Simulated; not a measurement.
Consider a 20-atom cell of Ba(Zr,Hf)O3 started in the perovskite structure, site fractions Zr 0.750, Hf 0.250, short-range order -0.33 among the nearest mixed sites of the first mixed sublattice (0 is random, a negative value favours unlike neighbours), space group P-1 at the end. Its start:

```xyz
20
Lattice="4.2429 4.2427 -0.0003 -4.2430 4.2428 0.0001 -0.0004 -0.0002 8.4859" Properties=species:S:1:pos:R:3 pbc="T T T"
Ba     0.0076     0.0098     0.0075
Ba    -0.0014     0.0102     4.2414
Ba     0.0217     4.2524     0.0092
Ba     0.0126     4.2490     4.2486
Hf     2.1356     2.1260     2.1230
Zr     2.1210     2.1245     6.3662
Zr    -2.1069     2.1296     2.1243
Zr    -2.1205     2.1276     6.3689
O      2.0956     2.1167     0.0205
O      2.1478     2.1354     4.2275
O     -2.0822     2.1346     0.0031
O     -2.1476     2.1090     4.2409
O     -2.0926     4.2656     2.1387
O     -2.1160     4.2488     6.3617
O      2.1400     4.2364     2.1172
O      2.0917     4.2447     6.3835
O      0.0284     2.1227     2.1405
O     -0.0027     2.1074     6.3259
O     -0.0008     6.3774     2.0892
O     -0.0038     6.3852     6.3939
```

The numbers are results of PBE (plane waves to 420 eV, PAW), not measurements. Spin–orbit coupling is left out; PBE gaps are too small against experiment. Its k-point mesh 4×4×3, Fermi–Dirac width 0.01 eV.

Task: Predict the alloy's volume, bond lengths and gap.

Result: 
```
Item                                                                                                                                                                                                                                 Result
---------------------------------------------------------  --------------------------------------------------------------------------------------------------------------------------------------------------------------------------------
volume per atom                                                                                                                                                                                                                    15.05 Å³
Ba–O bonds (within 1.22 times the sum of covalent radii)                                                                                                                                       2.986 Å on average, from 2.889 to 3.084 (48)
Ba–Zr contacts, not bonds (within 1.22 times the sum of covalent radii)                                                                                                                                      3.656 Å on average, from 3.653 to 3.659 (24)
O–Zr bonds (within 1.22 times the sum of covalent radii)                                                                                                                                       2.115 Å on average, from 2.111 to 2.120 (18)
Ba–Hf contacts, not bonds (within 1.22 times the sum of covalent radii)                                                                                                                                       3.655 Å on average, from 3.654 to 3.656 (8)
check of the structure type                                still a perovskite, with slightly tilted octahedra
PBE gap over the mesh and listed points off it                                                                                                                                                                                      3.28 eV
```
